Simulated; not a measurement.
TiC: response to strain

The parent structure is TiC in the rock salt structure (space group Fm-3m, No. 225; a = 4.333 Å; relaxed with 0.1 eV smearing). Axes: x, y, z lie along the cube axes.

Strains are applied to the cell and any free atomic positions relax.

All numbers come from Kohn–Sham DFT with the PBE functional, run with PAW and 420 eV plane waves, no spin-orbit coupling.

Candidates:
(a) uniaxial strain ε_zz = −2.00 %
(b) uniaxial strain ε_zz = −0.50 %
(c) uniaxial strain ε_zz = −2.50 %

Notes on the quantities. energy relative to the base: free energy F.

Question: Order them by energy relative to the base, lowest first.

Answer: (b) uniaxial strain ε_zz = −0.50 % (+0.4 meV/atom), (a) uniaxial strain ε_zz = −2.00 % (+7.0 meV/atom), (c) uniaxial strain ε_zz = −2.50 % (+11 meV/atom)

No phonon test of stability was made. The final runs are not spin-polarised.
